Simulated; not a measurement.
**Pm-3n SrB3C3, pressure series**

Start from SrB3C3 (space group Pm-3n, No. 223; a = 4.879 Å; the carbon–boron clathrate, which has been synthesised at high pressure).

Cell and atoms are relaxed at each pressure.

Computed with plane-wave PAW DFT at the PBE level (unnamed code 420 eV), spin-orbit coupling left out.

```tsv
P (GPa)	V (Å³/atom)
-1.98	8.372
-0.99	8.333
0.30	8.286
0.70	8.271
1.49	8.242
2.98	8.189
5.00	8.121
7.50	8.039
10.00	7.961
```

Q: Fit a third-order Birch–Murnaghan equation of state.

A: Least squares on P(V) = (3B₀/2)[(V₀/V)^(7/3) − (V₀/V)^(5/3)]·[1 + (3/4)(B₀′ − 4)((V₀/V)^(2/3) − 1)] gives V₀ = 8.30 Å³/atom, B₀ = 224 GPa and B₀′ = 3.8.

Load acts through the strain it causes; cell and atoms are relaxed under it. Stability against distortions was not tested. Competing high-pressure phases were not computed. The final runs are not spin-polarised.
